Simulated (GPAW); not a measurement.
## Short convergence ladders for Ge (P6_3/mmc, 4 atoms in the cell)

```
CELL_PARAMETERS angstrom
      3.97760     0.00000     0.00000
     -1.98880     3.44470     0.00000
      0.00000     0.00000     6.56638
ATOMIC_POSITIONS crystal
  Ge 0.66667 0.33333 0.06290
  Ge 0.33333 0.66667 0.93710
  Ge 0.33333 0.66667 0.56290
  Ge 0.66667 0.33333 0.43710
```

Base method: LDA (Perdew-Wang 92), GPAW PAW datasets LDA (gpaw-data 1.0.1) (plane waves; GPAW).

Base settings: mode = pw; ecut = 600 eV; xc = LDA; kpts = 5 5 3; mesh shift (steps) = 0 0 0; occupations.name = fermi-dirac; occupations.width = 0.1 eV; nbands = -8; convergence.density = 1e-05 e/electron; symmetry.symmorphic = false.

The count of work is k-points × plane waves × bands × iterations; it is no time. Core times come from one kind of shared machine, to one figure; runs under 30 s give none.

**The force threshold of a relaxation**

On Ge (P3m1, 4 atoms in the cell): one atom moved by 0.15 angstrom.

In this ladder: optimizer = LBFGS.

The mesh stays at the base's, so the ladder's end is converged at best in this setting alone.

Only quantities that move along the ladder and can be compared are tabulated.

| fmax | free energy less the last step's (meV/atom) | largest force left (eV/Å) | relaxation steps | core time / last (rough) |
|---|---|---|---|---|
| 0.2 eV/Å | 0.41 | 0.1604 | 4 | 0.5 |
| 0.1 eV/Å | 0.02 | 0.0373 | 6 | 0.5 |
| 0.05 eV/Å | 0.02 | 0.0373 | 6 | 0.8 |
| 0.03 eV/Å | 0.01 | 0.0211 | 7 | 0.5 |
| 0.02 eV/Å | 0.00 | 0.0158 | 8 | 0.5 |
| 0.01 eV/Å | 0.00 | 0.0064 | 9 | 0.6 |
| 0.005 eV/Å | 0.00 | 0.0015 | 10 | 0.7 |
| 0.002 eV/Å | 0.00 | 0.0015 | 10 | 0.7 |
| 0.001 eV/Å | 0.00 | 0.0003 | 11 | 1 |

Coarsest fmax that holds the free energy within 0.1 meV/atom of the last step, with all finer ones: 0.1 eV/Å; the step before is off by 0.41 meV/atom.

Coarsest fmax that holds the largest force left within 0.005 eV/Å of the last step, with all finer ones: 0.005 eV/Å; the step before is off by 0.0061 eV/Å.

**The size of a vacancy's supercell**

On Ge (P6_3/mmc, 8 atoms in the cell), and larger cells.

Steps: 2 x 1 x 1 supercell, one Ge atom taken out, nothing relaxed; 2 x 2 x 1 supercell, one Ge atom taken out, nothing relaxed; 2 x 2 x 2 supercell, likewise. The mesh is thinned only roughly in proportion (3 x 5 x 3, 3 x 3 x 3, 3 x 3 x 2), so part of the change between steps may come from it. The largest cell is still small for a vacancy, so the ladder's end is no converged vacancy energy.

Only quantities that move along the ladder and can be compared are tabulated.

```csv
atoms,unrelaxed vacancy energy (eV),count of work / last,core time / last (rough)
8,2.439,0.16,0.09
16,2.524,0.20,0.3
32,2.500,1.0,1
```

Smallest size that holds the unrelaxed vacancy energy within 0.05 eV of the last step, with all finer ones: 16, at 0.20 of the last step's count of work and about 0.3 of the last step's time; the step before is off by 0.061 eV.

On the base run: the starting cell comes from a database of computed structures (which also holds hypothetical and non-ambient phases and stackings), without a prior relaxation at this level. Its lattice was rescaled by up to half a per cent.
